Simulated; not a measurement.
The reference is Cs3Bi (space group Fm-3m, No. 225; a = 9.5110 Å; a model cell, its experimental status unchecked). Axes: x, y, z lie along the cube axes.

The values are results of an electronic-structure code, PBE, PAW, cutoff 420 eV, no spin-orbit coupling, not measurements.

The change: the cell is scaled by 0.9815 in all directions, atoms relaxed at fixed cell.

### Question
Predict the stress tensor and what it implies for the stiffness.

### Answer
Stress of the strained cell less that of the base (GPa, compression positive):
```
   0.53    0.00    0.00
   0.00    0.53    0.00
   0.00    0.00    0.53
```

Then B = −ΔP/(ΔV/V₀) with ΔV/V₀ = -0.0545 gives secant stiffness values (nonlinear terms included at this strain): B ≈ 9.8 GPa.

As a check, the harmonic strain energy −½ V₀ Δσ:ε is 5.0 meV/atom; the computed energy rise is 4.6 meV/atom.

Stability against distortions was not tested.
